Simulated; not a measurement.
## KTaO3: strain along the normal

KTaO3 (cubic perovskite, Pm-3m, 13.035 Å³/atom and stress up to 0.01 GPa in the relaxed cell) under an equal strain ε in the (111) plane with the normal axis free, as in a coherent film. PBE in a plane-wave DFT program (PAW, default set), 420 eV, 8×8×8 Γ-centred mesh, Fermi-Dirac smearing 0.05 eV; ions are relaxed, or left where forces stay under 0.02 eV/Å, within the symmetry of each cell.

Here s stands for strain and y for normal strain.

| strain (%) | normal strain (%) |
|---|---|
| -1.00 | 0.79 |
| -0.50 | 0.39 |
| 0.00 | 0.00 |
| 0.50 | -0.38 |
| 1.00 | -0.75 |
| 2.50 | ? |

Fit y of the 5 rows that show it with a straight line. Means: s 0, y 0.010. About the means, the sum of products is -1.9250 and the sum of squares of s is 2.5000; the slope is their ratio. Least squares gives y = 0.010 - 0.7700·s. Residuals (row less fit): 0.010, -0.005, -0.010, -0.005, 0.010; standard error 0.011 (degrees of freedom: 3). The slope, -0.770 ± 0.007, is the elastic response of the normal axis.

Q: Predict the withheld y at s = 2.50 from the fit, and compare with the calculation.

A: y = 0.010 - 0.7700 × 2.5 = -1.915%. The calculation gives -1.81%, 0.105% above the prediction (4.0 % of the range of y in the table). The row lies outside the fitted rows, so this is an extrapolation. From the scatter of the fitted rows alone, a prediction at this place has a standard error of 0.021%, so the miss is 5.0 times that.

A polynomial of degree 2 through the 10 other runs of the series gives -1.81 there, so most of the miss is curvature that the fit leaves out. The primitive cell can neither tilt nor turn polar against its symmetry, as such crystals can under strain. Rows are the converged runs of the series near zero and its far end; series whose fitted rows scatter by over a few per cent of the range, as at a crossing or softening among them, aren't shown in this form, nor equations of state whose B0' disagrees with the runs' pressures. Most that stay on the fit to the last digits aren't either.
